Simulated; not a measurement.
A 65-atom cell of H interstitial started on O in rock-salt MgO, charge −1, off equilibrium (a step of a relaxation). These are PBE, PAW (plane waves to 420 eV) values and carry that method's errors. 2×2×2 shifted k-points, no spin polarisation. The relaxation began from the geometry relaxed at the charge before, with small random moves. Other starts of this defect can end lower.

```
65
Lattice="8.507 0.000 0.000 0.000 8.507 0.000 0.000 0.000 8.507" Properties=species:S:1:pos:R:3 pbc="T T T"
Mg     0.050     0.065    -0.014
Mg    -0.006     2.156     2.122
Mg     2.175     0.002     2.129
Mg     2.143     2.143     0.016
O      0.104     0.090     2.193
O     -0.014     2.109     0.022
O      2.168    -0.008     0.009
O      2.155     2.109     2.136
Mg     0.031    -0.010     4.257
Mg     0.006     2.144     6.386
Mg     2.144     0.012     6.387
Mg     2.136     2.135     4.273
O     -0.016    -0.016     6.385
O      0.026     2.131     4.305
O      2.109     0.004     4.279
O      2.133     2.129     6.394
Mg     0.022     4.250     0.005
Mg     0.068     6.349     2.165
Mg     2.139     4.259     2.137
Mg     2.184     6.379     0.003
O      0.033     4.248     2.116
O      0.070     6.290    -0.070
O      2.147     4.247     0.010
O      2.119     6.355     2.133
Mg     0.014     4.258     4.271
Mg     0.020     6.375     6.378
Mg     2.136     4.254     6.389
Mg     2.145     6.390     4.269
O      0.006     4.254     6.381
O     -0.003     6.408     4.291
O      2.133     4.262     4.270
O      2.147     6.388     6.379
Mg     4.246     0.012     0.004
Mg     4.253     2.135     2.138
Mg     6.367    -0.001     2.177
Mg     6.380     2.122     0.030
O      4.288     0.014     2.116
O      4.255     2.143     0.006
O      6.302     0.056    -0.029
O      6.422     2.125     2.148
Mg     4.253     0.007     4.275
Mg     4.263     2.134     6.386
Mg     6.376     0.013     6.381
Mg     6.392     2.140     4.276
O      4.252     0.009     6.378
O      4.263     2.128     4.266
O      6.417     0.005     4.245
O      6.388     2.142     6.389
Mg     4.255     4.255     0.017
Mg     4.247     6.383     2.149
Mg     6.378     4.248     2.153
Mg     6.346     6.334    -0.003
O      4.251     4.253     2.136
O      4.266     6.385     0.008
O      6.386     4.256     0.008
O      6.345     6.349     2.215
Mg     4.258     4.258     4.272
Mg     4.258     6.386     6.392
Mg     6.391     4.252     6.391
Mg     6.414     6.368     4.271
O      4.265     4.263     6.397
O      4.250     6.385     4.279
O      6.385     4.255     4.271
O      6.383     6.386     6.395
H     -1.059    -1.058     1.042
```

### Question
Which atoms (counted from 1) feel the largest forces, and how much energy is released by the end of this relaxation?

### Answer

```json
[
 {"atom": "O56", "Fx": "-1.43", "Fy": "-1.63", "Fz": "1.22", "size (eV/Å)": "2.49"},
 {"atom": "O39", "Fx": "-1.28", "Fy": "1.42", "Fz": "-1.48", "size (eV/Å)": "2.42"},
 {"atom": "O22", "Fx": "1.45", "Fy": "-1.09", "Fz": "-1.06", "size (eV/Å)": "2.10"},
 {"atom": "Mg18", "Fx": "-1.19", "Fy": "1.05", "Fz": "-1.10", "size (eV/Å)": "1.93"},
 {"atom": "Mg1", "Fx": "-0.98", "Fy": "-1.37", "Fz": "0.86", "size (eV/Å)": "1.89"},
 {"atom": "O5", "Fx": "1.12", "Fy": "0.95", "Fz": "1.15", "size (eV/Å)": "1.87"}
]
```
Relaxation lowers the energy by 1.44 eV.
